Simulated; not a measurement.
Consider a (110) superlattice of 7 layers of HgSe and 7 of CuI (both in the zinc blende type), in-plane lattice that of CuI; the cell holds Hg7Se7Cu7I7.

Values marked by level come from PBE (plane waves to 420 eV, PAW); HSE06 (plane waves to 420 eV, PAW). Geometries and values that name no level are of the first. Spin–orbit coupling is left out; with elements this heavy it can move edges by tenths of an eV. Its k-point mesh 7×5×1, Fermi–Dirac width 0.01 eV. HSE06 ran on meshes of its own (4×3×1); its edges and gaps are taken over the mesh and over extra points off it, mostly where PBE has its edges.

**Question.** Predict its period and gap.

**Answer.** 
| Property | Result |
|---|---|
| period | 31.05 Å |
| in-plane lattice vector | 4.299 Å |
| strain of bulk HgSe held on this lattice, in plane and along the normal | -2.88 %, then +2.83 % |
| PBE gap of the superlattice over the mesh and listed points off it | under 0.05 eV |
| band offsets | not given, since the middle of a layer isn't like its bulk (the averaged potential bends, or planes rumple or pair) |
| HSE06 gap of the superlattice over the mesh and listed points off it | 0.28 eV |
